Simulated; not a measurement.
## F on the (0001) surface of alpha quartz (every outer O closed by H; a constructed slab, bottom: O), one in a cell of 22 Å², started at the site 'over Si at depth 1.0 Å'

Host crystal: alpha quartz, with a band gap (PBE, scalar-relativistic without spin-orbit coupling).

All values below come from PBE (plane waves to 420 eV, PAW).

Set-up: 22 atoms, 9.4 Å thick at the start with caps and adatoms under the adsorbate (thin: gaps and levels are the slab's own); mesh 5x5x1; 0.01 eV smearing; dipole correction on; 10 atoms held, the rest relaxed; no symmetry held; spin-polarised, ending with about 1.0 μB a cell; orders that need a larger cell were not tried, no spin-orbit, no U, no dispersion correction. At the end it is bonded to Si. In PBE it is, or lies within 0.03 eV of, the lowest of the starts that converged.

| Property | Value |
|---|---|
| energy of the end state, in which the adsorbate rearranged the host, against ½ F2(g) | 0.024 eV |
| gap of the slab on its k-mesh | 0.83 eV |
| highest filled level below the top vacuum level | 8.26 eV |
| change of the step from the bottom to the top vacuum level, against the clean slab | 0.37 eV |
| energy released by relaxation | 4.73 eV |
| height of the binding atom over the mean of the host atoms within 0.3 Å of the top one | 0.077 Å |
| magnetic moment of the cell | 1.00 μB |
| largest move of a host atom | 1.14 Å |
| caution | the clean host was not checked against rearrangement in a larger or rattled cell |
| caution | the host itself rearranges in this cell, so the energy holds part of a reconstruction |
| note | in the relaxation the adsorbate left its starting site by 1.2 Å |
| cost | about 40 core-minutes (a rough figure) |

A negative adsorption energy means that the adsorbate is more stable on the surface than in its reference.
